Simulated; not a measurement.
Take SrO in the rock salt structure (space group Fm-3m, No. 225; a = 5.195 Å) as the base. Axes: x, y, z lie along the cube axes.

Computed with Kohn–Sham DFT with the PBE functional, run with PAW and 420 eV plane waves, spin-orbit coupling left out.

The change: the cell is stretched by 2.50 % along z with no lateral relaxation; the atoms relax in the strained cell.

### Question
Predict the stress tensor and what it implies for the stiffness.

### Answer
Stress of the strained cell less that of the base (GPa, compression positive):
```
  -1.11    0.00    0.00
   0.00   -1.11    0.00
   0.00    0.00   -3.40
```

Then −Δσ_ii/ε with ε = 0.0250 gives secant stiffness values (nonlinear terms included at this strain): C33 ≈ 136 GPa, C13 ≈ 44 GPa and C23 ≈ 44 GPa.

As a check, the harmonic strain energy −½ V₀ Δσ:ε is 4.6 meV/atom; the computed energy rise is 4.9 meV/atom.

Whether these cells are dynamically stable was not tested.
